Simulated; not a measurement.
Consider a periodic stack without vacuum, rutile VO2 (1 0 0) on rutile TiO2 (1 0 1) (film strained to the substrate, started from cuts of the bulks and a machine-learned relaxation; slabs Ti10O24 and V8O12, which can lie off the formulas): substrate slab Ti10O24, film V8O12, surface cells [[0, 1], [-1, 0]] and [[0, 2], [-1, 0]], film strained by -0.9 and +0.7 %, outermost planes O/O and V/V as cut, which need not be the usual terminations and can put a slab off its formula. Its start:

```yaml
crystal:
  lattice:
    - [5.50874, 0.00000, 0.08184]
    - [0.00000, 4.64350, -0.10918]
    - [2.20485, -0.57836, 23.40410]
  atoms:
    - { symbol: Ti, position: [0.17158, 0.02149, 0.10682] }
    - { symbol: Ti, position: [0.64145, 0.49021, 0.10263] }
    - { symbol: O, position: [0.73506, 0.69128, 0.02825] }
    - { symbol: O, position: [0.90712, 0.19704, 0.06088] }
    - { symbol: O, position: [0.23004, 0.85238, 0.01952] }
    - { symbol: O, position: [0.40410, 0.29244, 0.07408] }
    - { symbol: Ti, position: [0.41682, 0.03981, 0.21366] }
    - { symbol: Ti, position: [0.91495, 0.55364, 0.20765] }
    - { symbol: O, position: [0.94880, 0.71245, 0.13320] }
    - { symbol: O, position: [0.14357, 0.22532, 0.17729] }
    - { symbol: O, position: [0.43925, 0.81569, 0.13272] }
    - { symbol: O, position: [0.64987, 0.32334, 0.17572] }
    - { symbol: Ti, position: [0.64564, 0.04999, 0.32122] }
    - { symbol: Ti, position: [0.13221, 0.56285, 0.31821] }
    - { symbol: O, position: [0.18515, 0.74082, 0.24127] }
    - { symbol: O, position: [0.38575, 0.25237, 0.28349] }
    - { symbol: O, position: [0.68389, 0.84631, 0.24128] }
    - { symbol: O, position: [0.88663, 0.36109, 0.28365] }
    - { symbol: Ti, position: [0.88988, 0.11059, 0.42941] }
    - { symbol: Ti, position: [0.39144, 0.58531, 0.42750] }
    - { symbol: O, position: [0.42312, 0.77124, 0.34937] }
    - { symbol: O, position: [0.62207, 0.28453, 0.39144] }
    - { symbol: O, position: [0.92274, 0.87656, 0.34947] }
    - { symbol: O, position: [0.12238, 0.38701, 0.39170] }
    - { symbol: Ti, position: [0.15690, 0.10139, 0.53229] }
    - { symbol: Ti, position: [0.65314, 0.65312, 0.53406] }
    - { symbol: O, position: [0.65751, 0.80421, 0.45693] }
    - { symbol: O, position: [0.85323, 0.32394, 0.49841] }
    - { symbol: O, position: [0.15860, 0.90563, 0.45677] }
    - { symbol: O, position: [0.35461, 0.41127, 0.49819] }
    - { symbol: O, position: [0.88429, 0.86669, 0.56118] }
    - { symbol: O, position: [0.08203, 0.36207, 0.60985] }
    - { symbol: O, position: [0.38617, 0.90930, 0.56224] }
    - { symbol: O, position: [0.58201, 0.44670, 0.61335] }
    - { symbol: V, position: [0.48279, 0.85739, 0.76596] }
    - { symbol: V, position: [0.98059, 0.87167, 0.76583] }
    - { symbol: V, position: [0.79399, 0.35121, 0.66488] }
    - { symbol: V, position: [0.29419, 0.34861, 0.66503] }
    - { symbol: O, position: [0.52038, 0.12500, 0.69569] }
    - { symbol: O, position: [0.01272, 0.13547, 0.70205] }
    - { symbol: O, position: [0.76577, 0.65082, 0.72138] }
    - { symbol: O, position: [0.25398, 0.64738, 0.71937] }
    - { symbol: V, position: [0.38503, 0.89648, 0.95037] }
    - { symbol: V, position: [0.90424, 0.94921, 0.99580] }
    - { symbol: V, position: [0.68954, 0.38456, 0.86868] }
    - { symbol: V, position: [0.16619, 0.39082, 0.86688] }
    - { symbol: O, position: [0.44623, 0.56744, 0.83065] }
    - { symbol: O, position: [0.94787, 0.57132, 0.82293] }
    - { symbol: O, position: [0.39961, 0.24733, 0.92216] }
    - { symbol: O, position: [0.90701, 0.23866, 0.91714] }
    - { symbol: O, position: [0.70826, 0.07435, 0.80989] }
    - { symbol: O, position: [0.20089, 0.07232, 0.80782] }
    - { symbol: O, position: [0.65820, 0.73876, 0.92580] }
    - { symbol: O, position: [0.13534, 0.74771, 0.92144] }
```

The start was prepared with a machine-learned potential, and the result is one local minimum, with the in-plane cell held and forces under 0.04 eV/Å; the film can end far from its bulk form.

The numbers are results of PBE (plane waves to 420 eV, PAW), not measurements. Spin–orbit coupling is left out; the runs are not spin-polarised; PBE gaps are too small against experiment. Its k-point mesh 5×6×1, Fermi–Dirac width 0.05 eV.

Task: Predict the relaxed interface.

Result: 
| Item | Result |
|---|---|
| interface area | 25.6 Å² |
| period | 22.13 Å |
| heights between the nearest atoms of the two slabs at the two interfaces | 0.92 and 0.63 Å |
| O–V contacts across the interfaces within 1.22 times the sum of covalent radii | 12, mean 1.97 Å |
| Ti–V contacts across the interfaces within 1.22 times the sum of covalent radii | 11, mean 3.38 Å |
